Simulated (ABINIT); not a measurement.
**A self-consistent single point of Hf2Hg (I4mm, 3 atoms in the cell) with ABINIT**

Level of theory: PBEsol, norm-conserving pseudopotentials (PseudoDojo nc-sr-04 PBEsol standard) (plane waves; ABINIT 10.0.3).

Input as run:

```
# Hf2Hg, PseudoDojo nc-sr-04 PBEsol standard
pp_dirpath "./"
pseudos "Hf.upf, Hg.upf"
acell 11.7964766528 11.7964766528 11.7964766528
rprim
        -0.2659294378    0.2659294378    0.9265867840
         0.2659294378   -0.2659294378    0.9265867840
         0.2659294378    0.2659294378   -0.9265867840
natom 3
ntypat 2
znucl 72 80
typat 1 1 2
xcart
        -0.0000000000    0.0000000000    7.7513625516
        -0.0000000000    0.0000000000    3.8669356410
         0.0000000000    0.0000000000    0.0000000000
      Angstrom
ecut 66 Ry
occopt 3
tsmear 0.1 eV
nband 29
kptopt 1
ngkpt 6 6 6
nshiftk 1
shiftk 0 0 0
nstep 80
toldfe 1.0e-09
prtwf 0
prtden 0
enunit 2
```

Output, abridged:

```
 Symmetries : space group I4 m m (#107); Bravais tI (body-center tetrag.)

 -outvars: echo values of preprocessed input variables --------
            acell      1.1796476653E+01  1.1796476653E+01  1.1796476653E+01 Bohr
             ecut      3.30000000E+01 Hartree
           enunit           2
              ixc     -116133
         kptrlatt        6    0    0      0    6    0      0    0    6
          kptrlen      3.76443649E+01
            natom           3
            nband          29
            ngfft          64      64      64
             nkpt          30
            nstep          80
             nsym           8
           ntypat           2
           occopt           3
            rprim     -2.6592943780E-01  2.6592943780E-01  9.2658678400E-01
                       2.6592943780E-01 -2.6592943780E-01  9.2658678400E-01
                       2.6592943780E-01  2.6592943780E-01 -9.2658678400E-01
          spgroup         107
           toldfe      1.00000000E-09 Hartree
           tsmear      3.67493254E-03 Hartree
            typat      1  1  2
             xred      6.7005200290E-01  6.7005200290E-01  0.0000000000E+00
                       3.3427000145E-01  3.3427000145E-01  0.0000000000E+00
                       0.0000000000E+00  0.0000000000E+00  0.0000000000E+00
            znucl       72.00000   80.00000

== DATASET  1 ==================================================================

 Real(R)+Recip(G) space primitive vectors, cartesian coordinates (Bohr,Bohr^-1):
 R(1)= -3.1370304  3.1370304 10.9304594  G(1)=  0.0000000  0.1593864  0.0457437
 R(2)=  3.1370304 -3.1370304 10.9304594  G(2)=  0.1593864  0.0000000  0.0457437
 R(3)=  3.1370304  3.1370304-10.9304594  G(3)=  0.1593864  0.1593864  0.0000000
 Unit cell volume ucvol=  4.3026484E+02 bohr^3
 Angles (23,13,12)=  1.49155625E+02  1.49155625E+02  4.41822842E+01 degrees

 getcut: wavevector=  0.0000  0.0000  0.0000  ngfft=  64  64  64
         ecut(hartree)=     33.000   => boxcut(ratio)=   2.09982

12 -116133 3 -1 1656                          pspcod,pspxc,lmax,lloc,mmax
     nproj     2     2     2     2

12 -116133 3 -1 1246                          pspcod,pspxc,lmax,lloc,mmax
     nproj     2     2     2     1

   3.27828161E+03                                ecore*ucvol(ha*bohr**3)

_setup2: Arith. and geom. avg. npw (full set) are    3896.819    3896.807

--- !BeginCycle
solver: {iscf: 7, nstep: 80, nline: 4, wfoptalg: 0, }
tolerances: {toldfe: 1.00E-09, }
...

     iter   Etot(hartree)      deltaE(h)  residm     vres2
 ETOT  1  -279.00388606199    -2.790E+02 3.251E-01 7.942E+03
 ETOT  2  -279.28882092643    -2.849E-01 3.538E-02 1.526E+03
 ETOT  3  -279.33713862072    -4.832E-02 4.677E-03 1.286E+01
 ETOT  4  -279.33830880078    -1.170E-03 6.888E-03 1.203E+00
 ETOT  5  -279.33835366088    -4.486E-05 8.975E-04 1.097E-02
 ETOT  6  -279.33835391248    -2.516E-07 1.020E-03 5.087E-03
 ETOT  7  -279.33835402568    -1.132E-07 4.404E-04 2.743E-04
 ETOT  8  -279.33835403223    -6.559E-09 5.739E-04 6.183E-07
 ETOT  9  -279.33835403227    -3.081E-11 2.402E-04 3.103E-08
 ETOT 10  -279.33835403227    -1.080E-12 3.224E-04 6.453E-10

 At SCF step   10, etot is converged :
  for the second time, diff in etot=  1.080E-12 < toldfe=  1.000E-09

 Cartesian components of stress tensor (hartree/bohr^3)
  sigma(1 1)=  4.47404746E-05  sigma(3 2)=  0.00000000E+00
  sigma(2 2)=  4.47404746E-05  sigma(3 1)=  0.00000000E+00
  sigma(3 3)=  1.17057283E-05  sigma(2 1)=  0.00000000E+00

 ----iterations are completed or convergence reached----

 reduced coordinates (array xred) for    3 atoms
       0.670052002898      0.670052002898      0.000000000000
       0.334270001446      0.334270001446      0.000000000000
       0.000000000000      0.000000000000      0.000000000000
 cartesian forces (eV/Angstrom) at end:
    1     -0.00000000000000    -0.00000000000000    -0.59306585773872
    2      0.00000000000000    -0.00000000000000     0.47299794944913
    3      0.00000000000000    -0.00000000000000     0.12006790828959
 frms,max,avg= 2.5601009E-01 5.9306586E-01   0.000E+00  0.000E+00 -1.082E-06 e/A
 length scales= 11.796476652800 11.796476652800 11.796476652800 bohr
              =  6.242426586326  6.242426586326  6.242426586326 angstroms
 Fermi (or HOMO) energy (hartree) =   0.41714   Average Vxc (hartree)=  -0.45033
 Eigenvalues (hartree) for nkpt=  30  k points:
 kpt#   1, nband= 29, wtk=  0.00463, kpt=  0.0000  0.0000  0.0000 (reduced coord)
  -3.84022   -1.93831   -1.93831   -1.93822   -1.86812   -1.86530   -0.72422   -0.71390
  -0.71390   -0.70761   -0.70335   -0.70335    0.08514    0.11568    0.12684    0.14634
   0.14634    0.15659    0.27372    0.32822    0.34293    0.45282    0.47937    0.47937
   0.48148    0.51413    0.51413    0.53140    0.53818
      occupation numbers for kpt#   1
   2.00000    2.00000    2.00000    2.00000    2.00000    2.00000    2.00000    2.00000
   2.00000    2.00000    2.00000    2.00000    2.00000    2.00000    2.00000    2.00000
   2.00000    2.00000    2.00000    2.00000    2.00000    0.00012    0.00000    0.00000
   0.00000    0.00000    0.00000    0.00000    0.00000
 prteigrs : prtvol=0 or 1, do not print more k-points.

 Fermi (or HOMO) energy (eV) =  11.35105   Average Vxc (eV)= -12.25414
 Eigenvalues (   eV  ) for nkpt=  30  k points:
 kpt#   1, nband= 29, wtk=  0.00463, kpt=  0.0000  0.0000  0.0000 (reduced coord)
-104.49783  -52.74416  -52.74416  -52.74159  -50.83416  -50.75726  -19.70700  -19.42619
 -19.42619  -19.25509  -19.13909  -19.13909    2.31671    3.14785    3.45155    3.98212
   3.98212    4.26091    7.44842    8.93128    9.33152   12.32193   13.04445   13.04445
  13.10169   13.99032   13.99032   14.46022   14.64450
 prteigrs : prtvol=0 or 1, do not print more k-points.

--- !EnergyTerms
comment             : Components of total free energy in Hartree
kinetic             :  7.63155262967757E+01
hartree             :  5.59591975830582E+01
xc                  : -5.57382610310239E+01
Ewald energy        : -1.82918051426167E+02
psp_core            :  7.61921794254589E+00
local_psp           : -1.91856514013528E+02
non_local_psp       :  1.12828481544240E+01
internal            : -2.79336036493915E+02
'-kT*entropy'       : -2.31753835134619E-03
total_energy        : -2.79338354032266E+02
total_energy_eV     : -7.60118317839258E+03
band_energy         : -3.07969028961645E+01
...

-Cartesian components of stress tensor (GPa)         [Pressure= -9.9234E-01 GPa]
- sigma(1 1)=  1.31630999E+00  sigma(3 2)=  0.00000000E+00
- sigma(2 2)=  1.31630999E+00  sigma(3 1)=  0.00000000E+00
- sigma(3 3)=  3.44394358E-01  sigma(2 1)=  0.00000000E+00

 Calculation completed.
```

The run converged in 10 iterations.

The starting cell comes from a database of computed structures (which also holds hypothetical and non-ambient phases and stackings), without a prior relaxation at this level. Its lattice was rescaled by up to half a per cent. One atom was moved a little off its site on purpose.

Cost on one core of a shared machine: roughly 3 min.
